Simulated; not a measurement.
Pyrite PtAs₂ was calculated with r²SCAN (plane waves, PAW).

Settings: plane-wave cutoff 600 eV, 6×6×6 k mesh, scalar-relativistic PAW data made under PBE.

Computed at the level's own relaxed cell.

Elastic tensor (GPa, Voigt notation, ions relaxed):

```
  332.2    62.6    62.6     0.0     0.0     0.0
   62.6   332.2    62.6     0.0     0.0     0.0
   62.6    62.6   332.2     0.0     0.0     0.0
    0.0     0.0     0.0    80.9     0.0     0.0
    0.0     0.0     0.0     0.0    80.9     0.0
    0.0     0.0     0.0     0.0     0.0    80.9
```

Worked from these constants: the tetragonal shear constant is C′ = (C11 − C12)/2 = 134.8 GPa against C44 = 80.9 GPa, so the C44 shear is the softer. The Zener ratio C44/C′ is 0.60 (1 for an isotropic solid), and the Cauchy pressure C12 − C44 is -18.3 GPa. With C11 + 2C12 = 457.4 GPa all three Born conditions hold; they don't test modes at the zone boundary.

Spin–orbit coupling is not included.
